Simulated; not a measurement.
SrTaNO₂ (Ama2, No. 40, 20 atoms in the cell; start mp-2583419)

All values below come from PBEsol+SOC (PAW).

Numerical settings: plane-wave cutoff 520 eV, 4×6×6 k mesh (along the axes of the cell as run), Fermi–Dirac smearing 0.01 eV, PAW data made under PBE.

Cell (relaxed with PBEsol):

```
SrTaNO2
1.0
    8.00017     0.00000     0.00000
    0.00000     4.06700     3.96530
    0.00000    -4.06700     3.96530
Sr Ta N O
4 4 4 8
Direct
  0.75000   0.99200   0.99835
  0.25000   0.99835   0.99200
  0.75000   0.48658   0.49386
  0.25000   0.49386   0.48658
  0.99261   0.98866   0.50327
  0.00739   0.50327   0.98866
  0.50739   0.98866   0.50327
  0.49261   0.50327   0.98866
  0.25000   0.45640   0.96899
  0.75000   0.96899   0.45640
  0.00000   0.74456   0.74456
  0.50000   0.74456   0.74456
  0.25000   0.05368   0.53743
  0.75000   0.53743   0.05368
  0.54186   0.24193   0.76215
  0.45814   0.76215   0.24193
  0.95814   0.24193   0.76215
  0.04186   0.76215   0.24193
  0.00000   0.26598   0.26598
  0.50000   0.26598   0.26598
```

- band gap = 1.08 eV (indirect)
- smallest direct gap on the k points sampled = 1.24 eV

Static lattice: no zero-point or thermal effects.

A start named mp-… is a Materials Project structure, which need not be a measured phase.
